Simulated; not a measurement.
The parent structure is CsSnI₃ in the cubic perovskite structure (space group Pm-3m, No. 221; a = 6.271 Å). Axes: x, y, z lie along the cube axes.

Level of theory: PBE, PAW, cutoff 420 eV, no spin-orbit coupling, earlier PAW set.

Strains are applied to the cell and any free atomic positions relax; under biaxial strain the out-of-plane vector relaxes too; under stress the whole cell relaxes.

One change was made to it. Results:

| quantity | base | after |
|---|---|---|
| energy relative to the base (free energy F) | 0 meV/atom | +3.8 meV/atom |
| band gap | 0.45 eV | 0.39 eV |

Task: Name the change that was made.
(A) uniaxial stress, 0.5 GPa tension along x
(B) uniaxial stress, 2 GPa tension along z
(C) biaxial strain +1.55 %, plane normal [111], relaxed out of plane
(D) tensor shear ε_xy = −3.72 %

Result: D, tensor shear ε_xy = −3.72 %. For comparison, the band gap in the other runs: uniaxial stress, 2 GPa tension along z gives 0.32 eV; uniaxial stress, 0.5 GPa tension along x gives 0.46 eV; biaxial strain +1.55 %, plane normal [111], relaxed out of plane gives 0.49 eV.

With I present, leaving out spin-orbit coupling can change the band edges. Beyond what the load breaks, stability against distortions was not tested. Many cubic perovskites are stable only at high temperature; tilts and polar distortions were not tested.
